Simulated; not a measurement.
Start from ZrS$_{2}$ in the CdI2 type structure (space group P-3m1, No. 164; layered, stacked along the Cartesian z axis).

```
ZrS2
1.0
    3.67430     0.00000     0.00000
   -1.83715     3.18204     0.00000
    0.00000     0.00000     5.86030
Zr S
1 2
Direct
  0.00000   0.00000   0.00000
  0.33333   0.66667   0.24615
  0.66667   0.33333   0.75385
```

The other end (x = 1) is TiS₂ in the CdI2 type structure (space group P-3m1, No. 164; layered, stacked along the Cartesian z axis): 19.27 Å³/atom, gap 0.13 eV.

All numbers come from r2SCAN+rVV10, PAW, 500 eV (scalar-relativistic without spin-orbit coupling).

For the base:

| Item | Result |
|---|---|
| Shortest interatomic distance | 2.565 Å |

Now apply this change: a fraction x = 0.667 of the Zr sites is given to Ti, ordered in a cell of 9 atoms (starting symmetry C2/m) and fully relaxed.

Starting cell:

```yaml
crystal:
  lattice:
    - [3.54199, 0.00000, 0.00000]
    - [-1.77100, -3.06745, 5.64927]
    - [0.00000, -6.13491, -5.64927]
  atoms:
    - { symbol: Ti, position: [0.00000, 0.00000, 0.00000] }
    - { symbol: Zr, position: [0.33333, 0.66667, 0.66667] }
    - { symbol: Ti, position: [0.66667, 0.33333, 0.33333] }
    - { symbol: S, position: [0.97094, 0.94188, 0.69573] }
    - { symbol: S, position: [0.30427, 0.60854, 0.36239] }
    - { symbol: S, position: [0.63761, 0.27521, 0.02906] }
    - { symbol: S, position: [0.69573, 0.39146, 0.63761] }
    - { symbol: S, position: [0.02906, 0.05812, 0.30427] }
    - { symbol: S, position: [0.36239, 0.72479, 0.97094] }
```

Task: How does this affect the mixing energy?

Result: The mixing energy amounts to +0.02 eV/atom (to 0.01 eV only: unlike meshes or grids).

Task: How does this affect the shortest interatomic distance?

Result: The shortest interatomic distance drops by 0.170 Å (2.565 Å → 2.395 Å).

These are small ordered cells, not random alloys; other orderings at the same x differ. Stability against distortions was not tested. The final runs are not spin-polarised. The zero or small gap of TiS2 can change with the level of theory.
